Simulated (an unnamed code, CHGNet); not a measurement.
For Si (model structure, started from the lonsdaleite type, P6₃/mmc, No. 194, 4 atoms in the cell), the machine-learned potential CHGNet 0.3.0 (trained on PBE and PBE+U data) gives:

```
Quantity                          Value
------------------------------  -------
equilibrium lattice constant a  3.857 Å
lattice parameter c             6.309 Å
```

**Question.** What does r²SCAN+rVV10 (unnamed code, PAW) give for the same quantities?

**Answer.** 
- lattice constant a: 3.825 Å (drops by 0.8 %)
- lattice parameter c: 6.334 Å (grows by 0.4 %)

Changes are worked out from the printed values.

Unless a cell is named, each level is at its own relaxed cell (CHGNet 0.3.0 20.32, r²SCAN+rVV10 20.07 Å³/atom).

The unnamed code's density-functional and Hartree–Fock values are scalar-relativistic unless marked +SOC, with PAW data made under PBE.

A model structure was made by putting elements into a prototype or built by hand; it is no filed structure, need not be a known phase, and can be a saddle point held by its symmetry.
